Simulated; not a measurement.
Adsorption energy and surface dipole of H on the 1x1 (100) surface of rock-salt PbS (cut with top plane Pb + S), one in a 2x2 cell, started at the site 'bridge Pb-S (span 3.0 Å)', worked from the runs' numbers; total energies count from the potentials' own zero.

Host crystal: rock-salt PbS, with a band gap (PBE, scalar-relativistic without spin-orbit coupling).

Method: PBE (plane waves to 420 eV, PAW).

Model: 25-atom slab, 5.8 Å thick at the start under the adsorbate (thin: gaps and levels are the slab's own), 3x3x1 mesh, Fermi-Dirac 0.01 eV, dipole correction, 8 atoms held, the rest relaxed; start symmetry kept, larger cells not searched; spin-polarised, no spin-orbit, no U, no dispersion correction. The slab shows no gap over 0.04 eV on its mesh. The starting moment vanished. At the end it is bonded to S. In PBE it is, or lies within 0.03 eV of, the lowest of the starts that converged.

| quantity | value |
|---|---|
| slab with the adsorbate | -153727.881 eV |
| clean slab, same cell and mesh | -153712.736 eV |
| reference, ½ H2(g) | -15.872 eV |
| area of the cell | 72.20 Å² |
| change of the step from the bottom to the top vacuum level | -0.194 eV |

**Question.** What is the adsorption energy against this reference?

**Answer.** E(slab + adsorbate) − E(slab) − E(reference) = 0.73 eV, so in this state the adsorbate is less stable than in the reference, at a coverage of 1.38 a nm².

**Question.** What dipole does adsorption add to the slab along the outward normal (Helmholtz relation, ε₀ = 0.005526 e/(V·Å))?

**Answer.** p = −ε₀·A·ΔV = 0.077 e·Å = 0.37 D; its positive end points to the vacuum, which lowers the vacuum level.
